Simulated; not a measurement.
Some atoms of an NVE trajectory of Ta (bcc), cell Ta54, begun in the crystal structure, held near 2 GPa [in the run: it stayed crystalline; mean temperature 292 K (target 300 K); density 16.48 g/cm³]; time step 4.0 fs, velocity Verlet. These are PBE (plane waves, PAW) values and carry that method's errors. On the run's last frame a denser k-mesh moved the forces by 0.065 eV/Å rms, the static pressure by -0.16 GPa and the free energy by 12 meV/atom, which is about how far such values are converged.

```json
[
 {"atom": "Ta23", "mass (u)": "180.948", "x y z (Å)": "3.23635 0.18234 6.30866", "v (Å/fs)": "-0.000108 -0.001651 0.001738", "F (eV/Å)": "0.0906 -0.6498 0.8761"},
 {"atom": "Ta25", "mass (u)": "180.948", "x y z (Å)": "3.23454 3.42327 -0.13796", "v (Å/fs)": "-0.000381 0.000141 -0.001171", "F (eV/Å)": "0.2808 0.2087 -0.4608"},
 {"atom": "Ta30", "mass (u)": "180.948", "x y z (Å)": "4.88767 4.99584 7.98987", "v (Å/fs)": "0.002186 -0.000834 -0.000468", "F (eV/Å)": "0.3294 0.1742 0.9952"},
 {"atom": "Ta33", "mass (u)": "180.948", "x y z (Å)": "3.24750 6.74453 3.11101", "v (Å/fs)": "-0.000546 -0.000459 0.000635", "F (eV/Å)": "-0.1042 -0.0618 0.1590"},
 {"atom": "Ta36", "mass (u)": "180.948", "x y z (Å)": "4.98182 8.41088 8.04559", "v (Å/fs)": "0.001495 0.000835 -0.000120", "F (eV/Å)": "-0.6206 -0.2209 -0.1360"},
 {"atom": "Ta37", "mass (u)": "180.948", "x y z (Å)": "6.74988 0.00062 -0.27859", "v (Å/fs)": "-0.000717 -0.000293 0.000751", "F (eV/Å)": "-1.5266 0.6041 0.4988"},
 {"atom": "Ta43", "mass (u)": "180.948", "x y z (Å)": "6.65974 3.47801 -0.15809", "v (Å/fs)": "-0.000027 0.000092 -0.001358", "F (eV/Å)": "-0.7548 -0.2406 -0.5446"},
 {"atom": "Ta44", "mass (u)": "180.948", "x y z (Å)": "8.30357 5.08350 1.49314", "v (Å/fs)": "0.000427 -0.001608 0.000891", "F (eV/Å)": "-0.4525 0.3886 -0.1760"}
]
```

### Question
Give their positions one step later.

### Answer
x' = x + vΔt + FΔt²/(2m), with 1 eV/(Å·u) = 0.0096485 Å/fs².
```json
[
 {"atom": "Ta23", "x' y' z' (Å)": "3.23595 0.17546 6.31599"},
 {"atom": "Ta25", "x' y' z' (Å)": "3.23314 3.42392 -0.14284"},
 {"atom": "Ta30", "x' y' z' (Å)": "4.89655 4.99257 7.98842"},
 {"atom": "Ta33", "x' y' z' (Å)": "3.24527 6.74266 3.11362"},
 {"atom": "Ta36", "x' y' z' (Å)": "4.98754 8.41413 8.04505"},
 {"atom": "Ta37", "x' y' z' (Å)": "6.74636 -0.00029 -0.27537"},
 {"atom": "Ta43", "x' y' z' (Å)": "6.65932 3.47828 -0.16375"},
 {"atom": "Ta44", "x' y' z' (Å)": "8.30509 5.07723 1.49663"}
]
```
